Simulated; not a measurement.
Take SnO₂ in the rutile structure (space group P4_2/mnm, No. 136; a = 4.828 Å, c = 3.238 Å) as the base. Axes: x, y, z lie along a, b, c of the conventional cell.

(Cell as relaxed with PBE.)

Levels (PAW, earlier PAW set): PBE (420 eV, scalar-relativistic without spin-orbit coupling); r2SCAN (500 eV, without spin-orbit coupling).

Each level relaxes its own structure.

| base | PBE | r2SCAN |
|---|---|---|
| volume per atom | 12.58 Å³ | 12.08 Å³ |
| lattice parameter a | 9.123 bohr | 8.992 bohr |
| band gap | 0.68 eV | 1.79 eV |

Now apply this change: biaxial strain −2.95 %, plane normal [001], relaxed out of plane (Cartesian); in-plane vectors clamped, the third vector and the atoms free.

```json
[
 {"quantity": "band gap", "PBE": "0.94 eV", "r2SCAN": "___"},
 {"quantity": "valence-band top at Γ (three highest levels, from the VBM)", "PBE": "0.00, -0.69, -0.69 eV", "r2SCAN": "___"},
 {"quantity": "mean in-plane stress (compression positive)", "PBE": "+8.6 GPa", "r2SCAN": "___"},
 {"quantity": "electron mass (principal values)", "PBE": "0.17, 0.17, 0.17 mₑ (at Γ)", "r2SCAN": "___"},
 {"quantity": "out-of-plane strain", "PBE": "+2.27 %", "r2SCAN": "___"}
]
```

Q: Given the PBE results, estimate those of r2SCAN.

A: 
- band gap, r2SCAN: 2.11 eV
- valence-band top at Γ (three highest levels, from the VBM), r2SCAN: 0.00, -0.72, -0.72 eV
- mean in-plane stress (compression positive), r2SCAN: +10.4 GPa
- electron mass (principal values), r2SCAN: 0.20, 0.23, 0.23 mₑ (at Γ)
- out-of-plane strain, r2SCAN: +2.30 %

PBE's band gap lies 1.17 eV below r2SCAN's; PBE's in-plane stress lies 1.8 GPa below r2SCAN's; PBE's out-of-plane strain lies 0.036 % below r2SCAN's. Neither level is exact; r2SCAN is the comparison here, not a measurement.

Effective masses come from finite differences of ±0.01 Å⁻¹. Whether these cells are dynamically stable was not tested.
